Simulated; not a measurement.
A structure of Rh-slab on HfO2(111)-slab (a run towards one local minimum of the spacing) (layers strained to one cell) off equilibrium:

```xyz
64
Lattice="6.8999 0.0000 0.0000 -3.4500 5.9755 0.0000 0.0000 0.0000 34.0680" Properties=species:S:1:pos:R:3 pbc="T T T"
O      0.0000     0.0000     9.0000
O     -1.7250     2.9878     9.0000
O      3.4500     0.0000     9.0000
O      1.7250     2.9878     9.0000
Hf     0.0000     1.9918     9.7303
Hf    -1.7250     4.9796     9.7303
Hf     3.4500     1.9918     9.7303
Hf     1.7250     4.9796     9.7303
O      1.7250     0.9959    10.4607
O      0.0000     3.9837    10.4607
O      5.1750     0.9959    10.4607
O      3.4500     3.9837    10.4607
O      0.0000     1.9918    11.9214
O     -1.7250     4.9796    11.9214
O      3.4500     1.9918    11.9214
O      1.7250     4.9796    11.9214
Hf     1.7250     0.9959    12.6517
Hf     0.0000     3.9837    12.6517
Hf     5.1750     0.9959    12.6517
Hf     3.4500     3.9837    12.6517
O      0.0000     0.0000    13.3820
O     -1.7250     2.9878    13.3820
O      3.4500     0.0000    13.3820
O      1.7250     2.9878    13.3820
O      1.7250     0.9959    14.8427
O      0.0000     3.9837    14.8427
O      5.1750     0.9959    14.8427
O      3.4500     3.9837    14.8427
Hf     0.0000     0.0000    15.5731
Hf    -1.7250     2.9878    15.5731
Hf     3.4500     0.0000    15.5731
Hf     1.7250     2.9878    15.5731
O      0.0000     1.9918    16.3034
O     -1.7250     4.9796    16.3034
O      3.4500     1.9918    16.3034
O      1.7250     4.9796    16.3034
Rh     1.4786     0.2846    18.5034
Rh     0.9857     2.8455    18.5034
Rh     0.4929     5.4064    18.5034
Rh     3.4500     1.9918    18.5034
Rh     2.9571     4.5528    18.5034
Rh     5.9142     1.1382    18.5034
Rh    -1.4786     3.6991    18.5034
Rh     1.9714     1.7073    20.6916
Rh     1.4786     4.2682    20.6916
Rh     4.4357     0.8537    20.6916
Rh     3.9428     3.4146    20.6916
Rh     0.0000     0.0000    20.6916
Rh    -0.4928     2.5609    20.6916
Rh    -0.9857     5.1219    20.6916
Rh     2.9571     0.5691    22.8797
Rh     2.4643     3.1300    22.8797
Rh     1.9714     5.6910    22.8797
Rh     4.9285     2.2764    22.8797
Rh    -2.4643     4.8373    22.8797
Rh     0.4929     1.4227    22.8797
Rh     0.0000     3.9837    22.8797
Rh     1.4786     0.2846    25.0679
Rh     0.9857     2.8455    25.0679
Rh     0.4929     5.4064    25.0679
Rh     3.4500     1.9918    25.0679
Rh     2.9571     4.5528    25.0679
Rh     5.9142     1.1382    25.0679
Rh    -1.4786     3.6991    25.0679
```

Computed with PBE+D3(BJ) (plane waves to 420 eV, PAW). Scalar-relativistic, without spin–orbit coupling. Its k-point mesh 6×6×1, Fermi–Dirac width 0.05 eV. A dipole correction is on.

Q: What forces act on the atoms (eV/Å, in the order given)?

A: 
```json
[
 {"atom": "O1", "Fx": "0.000", "Fy": "0.000", "Fz": "-1.820"},
 {"atom": "O2", "Fx": "0.000", "Fy": "0.000", "Fz": "-1.820"},
 {"atom": "O3", "Fx": "0.000", "Fy": "0.000", "Fz": "-1.820"},
 {"atom": "O4", "Fx": "0.000", "Fy": "0.000", "Fz": "-1.820"},
 {"atom": "Hf5", "Fx": "0.000", "Fy": "0.001", "Fz": "0.602"},
 {"atom": "Hf6", "Fx": "0.001", "Fy": "0.000", "Fz": "0.602"},
 {"atom": "Hf7", "Fx": "0.000", "Fy": "0.000", "Fz": "0.602"},
 {"atom": "Hf8", "Fx": "-0.001", "Fy": "0.000", "Fz": "0.602"},
 {"atom": "O9", "Fx": "0.000", "Fy": "0.000", "Fz": "0.778"},
 {"atom": "O10", "Fx": "0.000", "Fy": "0.000", "Fz": "0.776"},
 {"atom": "O11", "Fx": "0.000", "Fy": "0.000", "Fz": "0.778"},
 {"atom": "O12", "Fx": "0.000", "Fy": "0.000", "Fz": "0.778"},
 {"atom": "O13", "Fx": "-0.001", "Fy": "-0.006", "Fz": "-0.818"},
 {"atom": "O14", "Fx": "-0.005", "Fy": "0.004", "Fz": "-0.818"},
 {"atom": "O15", "Fx": "0.000", "Fy": "0.000", "Fz": "-0.817"},
 {"atom": "O16", "Fx": "0.006", "Fy": "0.002", "Fz": "-0.818"},
 {"atom": "Hf17", "Fx": "0.006", "Fy": "0.004", "Fz": "-0.072"},
 {"atom": "Hf18", "Fx": "0.000", "Fy": "0.000", "Fz": "-0.046"},
 {"atom": "Hf19", "Fx": "-0.007", "Fy": "0.003", "Fz": "-0.072"},
 {"atom": "Hf20", "Fx": "0.000", "Fy": "-0.008", "Fz": "-0.072"},
 {"atom": "O21", "Fx": "0.000", "Fy": "0.000", "Fz": "0.688"},
 {"atom": "O22", "Fx": "-0.004", "Fy": "0.012", "Fz": "0.622"},
 {"atom": "O23", "Fx": "0.012", "Fy": "-0.002", "Fz": "0.622"},
 {"atom": "O24", "Fx": "-0.008", "Fy": "-0.010", "Fz": "0.622"},
 {"atom": "O25", "Fx": "0.092", "Fy": "0.002", "Fz": "-0.596"},
 {"atom": "O26", "Fx": "0.000", "Fy": "0.000", "Fz": "-0.588"},
 {"atom": "O27", "Fx": "-0.048", "Fy": "0.079", "Fz": "-0.596"},
 {"atom": "O28", "Fx": "-0.045", "Fy": "-0.081", "Fz": "-0.596"},
 {"atom": "Hf29", "Fx": "0.000", "Fy": "0.000", "Fz": "0.359"},
 {"atom": "Hf30", "Fx": "0.102", "Fy": "-0.022", "Fz": "0.334"},
 {"atom": "Hf31", "Fx": "-0.070", "Fy": "-0.078", "Fz": "0.334"},
 {"atom": "Hf32", "Fx": "-0.032", "Fy": "0.100", "Fz": "0.334"},
 {"atom": "O33", "Fx": "-0.075", "Fy": "-0.075", "Fz": "0.775"},
 {"atom": "O34", "Fx": "-0.028", "Fy": "0.103", "Fz": "0.775"},
 {"atom": "O35", "Fx": "0.000", "Fy": "0.000", "Fz": "1.068"},
 {"atom": "O36", "Fx": "0.103", "Fy": "-0.028", "Fz": "0.775"},
 {"atom": "Rh37", "Fx": "0.050", "Fy": "-0.198", "Fz": "-0.151"},
 {"atom": "Rh38", "Fx": "-0.151", "Fy": "-0.030", "Fz": "-0.075"},
 {"atom": "Rh39", "Fx": "0.102", "Fy": "-0.116", "Fz": "-0.075"},
 {"atom": "Rh40", "Fx": "0.000", "Fy": "0.000", "Fz": "-0.809"},
 {"atom": "Rh41", "Fx": "-0.196", "Fy": "0.056", "Fz": "-0.151"},
 {"atom": "Rh42", "Fx": "0.147", "Fy": "0.142", "Fz": "-0.151"},
 {"atom": "Rh43", "Fx": "0.049", "Fy": "0.146", "Fz": "-0.075"},
 {"atom": "Rh44", "Fx": "0.001", "Fy": "-0.065", "Fz": "-0.053"},
 {"atom": "Rh45", "Fx": "-0.073", "Fy": "-0.296", "Fz": "0.362"},
 {"atom": "Rh46", "Fx": "0.056", "Fy": "0.033", "Fz": "-0.053"},
 {"atom": "Rh47", "Fx": "-0.057", "Fy": "0.032", "Fz": "-0.053"},
 {"atom": "Rh48", "Fx": "0.000", "Fy": "0.000", "Fz": "0.253"},
 {"atom": "Rh49", "Fx": "-0.220", "Fy": "0.211", "Fz": "0.362"},
 {"atom": "Rh50", "Fx": "0.292", "Fy": "0.085", "Fz": "0.362"},
 {"atom": "Rh51", "Fx": "-0.015", "Fy": "-0.028", "Fz": "-0.099"},
 {"atom": "Rh52", "Fx": "-0.017", "Fy": "0.027", "Fz": "-0.099"},
 {"atom": "Rh53", "Fx": "0.049", "Fy": "0.049", "Fz": "-0.134"},
 {"atom": "Rh54", "Fx": "0.032", "Fy": "0.001", "Fz": "-0.099"},
 {"atom": "Rh55", "Fx": "-0.067", "Fy": "0.018", "Fz": "-0.134"},
 {"atom": "Rh56", "Fx": "0.018", "Fy": "-0.067", "Fz": "-0.134"},
 {"atom": "Rh57", "Fx": "0.000", "Fy": "0.000", "Fz": "-0.081"},
 {"atom": "Rh58", "Fx": "0.008", "Fy": "0.048", "Fz": "0.278"},
 {"atom": "Rh59", "Fx": "-0.017", "Fy": "0.045", "Fz": "0.180"},
 {"atom": "Rh60", "Fx": "-0.030", "Fy": "-0.037", "Fz": "0.180"},
 {"atom": "Rh61", "Fx": "0.000", "Fy": "0.000", "Fz": "0.070"},
 {"atom": "Rh62", "Fx": "0.038", "Fy": "-0.030", "Fz": "0.278"},
 {"atom": "Rh63", "Fx": "-0.045", "Fy": "-0.017", "Fz": "0.278"},
 {"atom": "Rh64", "Fx": "0.047", "Fy": "-0.007", "Fz": "0.180"}
]
```
